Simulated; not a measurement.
The parent structure is ZnSe in the zinc blende structure (space group F-43m, No. 216; a = 5.634 Å).

Perturbation: every Se is replaced by Ge; the structure is relaxed again.

Levels (PAW): PBEsol (420 eV, no spin-orbit coupling); r2SCAN (500 eV, no spin-orbit coupling).

The geometry is relaxed with PBEsol.

```
Item              Result
---------------  -------
PBEsol pressure  0.0 GPa
```

Problem. How does going to r2SCAN change the pressure?

Solution. The pressure goes from zero to 0.7 GPa.

Single points use the geometry relaxed with PBEsol. Their cutoffs differ, which shifts pressures a little. No phonon test of stability was made. As relaxed here, ZnGe is a hypothetical phase, not in the database extracts checked. All final runs are without spin polarisation.
